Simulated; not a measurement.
Given:

```yaml
crystal:
  lattice:
    - [0.00422, 2.18297, 2.17508]
    - [2.18297, 0.00422, 2.17508]
    - [2.18719, 2.18719, 0.00000]
  atoms:
    - { symbol: Si, position: [0.24983, 0.24983, 0.25017] }
    - { symbol: C, position: [0.00017, 0.00017, 0.99983] }
```

Calculation: r2SCAN with spin-orbit coupling, rigid bands (plane waves, PAW). Condition of this run: uniaxial stress along [110] of -2 GPa (compression positive) (the target of the relaxation). How the cell was made: cell and atoms relaxed with r2SCAN, then loaded as said.

Q: Predict the electron conductivity mass (n e² τ/σ) at 300 K, by direction if it differs.

A: 0.26 (x), 0.26 (y), 0.40 (z) mₑ.

Q: Predict the hole conductivity mass (n e² τ/σ) at 300 K, by direction if it differs.

A: About 0.67 mₑ along each of x, y and z. It isn't isotropic, though: the tensor has a large xy term, which makes holes clearly heavier along [110], the axis of the tension, than along [1-10].

Q: And the band gap?

A: 1.68 eV at this level; semilocal functionals usually fall short of the measured gap.

Rigid bands, one relaxation time for all states, no polarons.
